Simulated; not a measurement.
## PbI2, response to strain

Start from PbI2 in the CdI2 type structure (space group P-3m1, No. 164; a = 4.560 Å, c = 7.054 Å).

Strains are applied to the cell and any free atomic positions relax.

The values are results of r2SCAN+rVV10 (PAW, no spin-orbit coupling), not measurements.

Notes on the quantities. pressure: mean of the normal stresses, compression positive.

```tsv
isotropic strain (%)	pressure (GPa)
-2.31	1.3
0	0.0
0.15	?
1.11	-0.4
3.58	-1.1
```

Q: Fit P = P₀ − Bδ + Cδ² with δ = (1 + ε)³ − 1 to the rows shown and predict the withheld row.

A: Least squares on the printed values gives P₀ = 0.0 GPa, B = 15.4 GPa (at held cell shape), C = 47.3 GPa (largest residual 0.0 GPa); this predicts 0.0 GPa, and the run gives -0.1 GPa, in agreement.

No phonon test of stability was made.
